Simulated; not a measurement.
Effect of biaxial strain −2.00 %, plane normal [001], relaxed out of plane on Li2S

Start from Li2S in the anti-fluorite structure (space group Fm-3m, No. 225; a = 5.706 Å). Axes: x, y, z lie along the cube axes.

Modification: biaxial strain −2.00 %, plane normal [001], relaxed out of plane (Cartesian); in-plane vectors clamped, the third vector and the atoms free.

Level of theory: PBE, without spin-orbit coupling. k-mesh 10×10×10 (Γ-centred); smearing 0.05 eV (Fermi–Dirac).

```tsv
quantity	base	changed	shift
volume per atom	15.48 Å³	15.00 Å³	-0.474 Å³
space group	Fm-3m (No. 225)	I4/mmm (No. 139)	–
energy relative to the base (free energy F)	0 meV/atom	+3.8 meV/atom	+3.8 meV/atom
pressure (mean of the normal stresses, compression positive)	0.00 GPa	1.34 GPa	+1.34 GPa
band gap	3.39 eV	3.30 eV	-0.098 eV
gap character	–	indirect, Γ → X	–
smallest direct gap	4.25 eV	4.37 eV	+0.12 eV
electron mass	0.64 mₑ along k, 0.34 mₑ across (at X)	0.61 mₑ along k, 0.34 mₑ across (at X)	–
valence-band top at Γ (three highest levels, from the VBM)	0.00, 0.00, 0.00 eV	0.00, 0.00, -0.10 eV	–
valley order (the lowest conduction-band minima on the path, energy above the VBM, named in the base's zone)	X along ⟨100⟩ 3.39 eV; Γ 4.25 eV	X along [100] 3.30 eV; X along [001] 3.43 eV; Γ 4.37 eV	–
out-of-plane strain	–	+0.94 %	–
ratio −ε⊥/ε∥	–	0.47	–
mean in-plane stress (compression positive)	–	+2.0 GPa	–
```

Final structure (turned so that z lies along the plane normal):

```
CELL_PARAMETERS angstrom
      3.95382     0.00000     0.00000
      0.00000     3.95382     0.00000
      1.97691    -1.97691     2.87953
ATOMIC_POSITIONS crystal
  Li 0.75000 0.75000 0.50000
  Li 0.25000 0.25000 0.50000
  S  0.00000 0.00000 0.00000
```

Masses are band curvatures over ±0.01 Å⁻¹ around the edge. Along k means along the line from Γ to the band edge. Whether these cells are dynamically stable was not tested. k-point labels follow each cell's own Brillouin zone.
